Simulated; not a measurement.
An input (plane-wave PAW DFT at the PBE level (420 eV), no spin-orbit coupling):

Input:
```yaml
crystal:
  lattice:
    - [-1.5911373746, 1.6084580468, 3.9294391924]
    - [1.625778719, -1.6084580468, 3.9435936232]
    - [1.5911373746, 1.6084580468, -3.9294391924]
  atoms:
    - { symbol: Mo, position: [0, 0, 0] }
    - { symbol: Si, position: [0.3351135901, 0.3351135901, 0] }
    - { symbol: Si, position: [0.6648864099, 0.6648864099, 0] }
basis: { ecutwfc: 420, ecutrho_ratio: 4, xc_grid: 2, fft_grid_basis: typed }
kpoints: { mp_grid: { grid: [20, 20, 20] } }
hamiltonian:
  xc: pbe
  dispersion: none
  pseudopotentials: { kind: paw }
scf: { occupations: { method: fermi_dirac, width: 0.05 }, convergence: { dr2_threshold: 0.0000000003 } }
relax: { f_tol: 0.005, max_steps: 50 }
output: { forces: true, stress: true }
checkpoint: { write: state.ck, write_every: 1000 }
```

### Question
Which symmetry and how many k-points will the program report, and about how many plane waves at Γ?

### Answer
Space group C2/m (ITA 12) with 4 operations, k-points 2112 of 8000, and 793 plane waves at Γ.

The cells carry an imposed strain or load. Stability against distortions was not tested. All final runs are without spin polarisation. The cell was made from MoSi2 (space group I4/mmm, No. 139) by this change: tensor shear ε_xz = +0.44 %.
